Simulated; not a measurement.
Take GaN (space group Pnma, No. 62) as the base.

```xyz
8
Lattice="6.0645 0.0000 0.0000 0.0000 3.2955 0.0000 0.0000 0.0000 5.4089" Properties=species:S:1:pos:R:3 pbc="T T T"
Ga     4.0504     2.4716     4.8802
Ga     5.0464     0.8239     2.1758
Ga     2.0141     0.8239     0.5287
Ga     1.0181     2.4716     3.2332
N      1.9912     2.4716     4.8665
N      1.0410     0.8239     2.1620
N      4.0733     0.8239     0.5424
N      5.0235     2.4716     3.2469
```

Method: PBE, PAW, 420 eV (no spin-orbit coupling).

One change was made to it. Results:

| quantity | base | after |
|---|---|---|
| gap between the host's bands | 1.61 eV | 1.54 eV |
| largest internal atomic displacement | – | 0.003 Å |
| Fermi level relative to the doped band's edge (positive inside the band; to 0.05 eV) | – | +1.60 eV |
| gap character | direct at Γ | direct at Γ |

Which change produced these results?
A) electrons 5.0×10^21 cm⁻³
B) electrons 2.0×10^21 cm⁻³
C) holes 5.0×10^21 cm⁻³

B, electrons 2.0×10^21 cm⁻³. For comparison, the Fermi level from band edge in the other runs: electrons 5.0×10^21 cm⁻³ gives +2.15 eV; holes 5.0×10^21 cm⁻³ gives +0.35 eV.

Carriers are added with a uniform compensating background; total energy and stress of such cells depend on the potential's zero and are not compared. Relaxations can't break the symmetry they start with, and stability was not tested. This is not the ambient-pressure structure of GaN.
